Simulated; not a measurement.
A computed series for hypothetical P4_2/nmc SnO2: pressure series

Base system: SnO2 (space group P4_2/nmc, No. 137; a hypothetical phase, not in the database extracts checked; a tetragonally distorted fluorite network, as in tetragonal zirconia).

Space group P4₂/nmc, origin choice 1 (No. 137); a = b = 3.593 Å, c = 5.532 Å, α = β = γ = 90.00°

| atom | site | symmetry | x | y | z |
|---|---|---|---|---|---|
| Sn | 2a | -4m2 | 0.0000 | 0.0000 | 0.0000 |
| O | 4d | 2mm. | 0.0000 | 0.5000 | 0.1768 |

Cell and atoms are relaxed at each pressure.

Levels (PAW): PBE (420 eV, no SOC); PBEsol (420 eV, spin-orbit coupling left out).

The base cell above is that of PBE; each level relaxes its own structures.

```
case              smallest direct gap, PBE  smallest direct gap, PBEsol
----------------  ------------------------  ---------------------------
pressure −2 GPa                    0.75 eV                          ___
pressure −1 GPa                    0.79 eV                      0.99 eV
pressure 0.3 GPa                   0.85 eV                          ___
pressure 0.7 GPa                   0.86 eV                          ___
pressure 1.5 GPa                   0.89 eV                          ___
pressure 3 GPa                     0.95 eV                      1.16 eV
pressure 5 GPa                     1.03 eV                      1.24 eV
pressure 7.5 GPa                   1.13 eV                      1.33 eV
pressure 10 GPa                    1.22 eV                      1.42 eV
```

### Question
Some entries are withheld; estimate them.

### Answer

- pressure −2 GPa, smallest direct gap, PBEsol: 0.95 eV
- pressure 0.3 GPa, smallest direct gap, PBEsol: 1.05 eV
- pressure 0.7 GPa, smallest direct gap, PBEsol: 1.07 eV
- pressure 1.5 GPa, smallest direct gap, PBEsol: 1.10 eV

PBE lies below PBEsol in every row, by about 0.2 eV. They put the cases in the same order.

Load acts through the strain it causes; cell and atoms are relaxed under it. Stability against distortions was not tested. Competing high-pressure phases were not computed. No dispersion term is included.
